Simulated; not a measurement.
**Point defect Mo vacancy + Ti on the Mo site (V_Mo+Ti_Mo) in bcc Mo**

The numbers are results of PBE, PAW (plane waves to 420 eV), not measurements. Cell and caveats: 54-site cell; 4×4×4 shifted k-points; start: the Mo site; Mo 2.74 Å away; no Hubbard U; energies good to tenths of an eV; the relaxation kept the symmetry of the starting site; relaxed from one start, so a lower configuration may exist.

Neighbours after relaxation, in Å: of the emptied site: Ti 2.66, Mo 2.71, Mo 2.71, Mo 2.71, Mo 2.73, Mo 2.73, Mo 2.73, Mo 2.73 (the shell may go on); of the Ti atom: Mo 2.74, Mo 2.74, Mo 2.74, Mo 2.76, Mo 2.76, Mo 2.76, Mo 2.84.

Formation energies E_f are those of the neutral cell. Chemical conditions: host crystal and elements as references (Δμ(Mo) = 0.00 eV, Δμ(Ti) = 0.00 eV; Ti taken from its element, since no compound that bounds it was computed at this level; only phases computed here count, gases as isolated molecules at 0 K). Reference phases: Mo: bcc Mo, Ti: hcp Ti.

| charge | moment (μB) | point group | largest move off a lattice site (Å) | E_f, host crystal and elements as references (eV) |
|---|---|---|---|---|
| 0 | not spin-polarised | C3v | 0.08 | 2.21 |

Point groups are those of the whole cell at tolerances of 0.03 and 0.1 Å ("near" where only the looser one holds); none is given for unsettled states.

All states together cost about 30 core-minutes (a rough figure).
